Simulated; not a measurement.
Structures of equal composition on the (100) surface of rock-salt TaC: W on all Ta sites of the second plane; W on all Ta sites of the top plane. The slabs share one bottom face, and each structure is named by its start. These are constructed structures in small cells; real faces may alloy, dewet or reconstruct in larger ones, and not all known structures of the face are among them. Slabs of six atomic planes, the W plane included, Fermi-Dirac smearing of 0.1 eV. Bottom of the slabs: a bare face, its two planes held. Relaxed from the named starts with such symmetry as they have, on meshes of like density; energies extrapolated to zero smearing; no spin-orbit coupling, no U. Spin-polarised runs, if any, are marked in brackets, and their order is one that fits the cell; the others ran without spin.

Host crystal: rock-salt TaC, a metal or without a clear band gap (PBE).

Calculation: PBE (plane waves to 420 eV, PAW).

### Question
Put the candidates in order of energy per 1x1 cell, lowest first, for PBE.

### Answer
W on all Ta sites of the top plane (0.000 eV), W on all Ta sites of the second plane (0.021 eV)
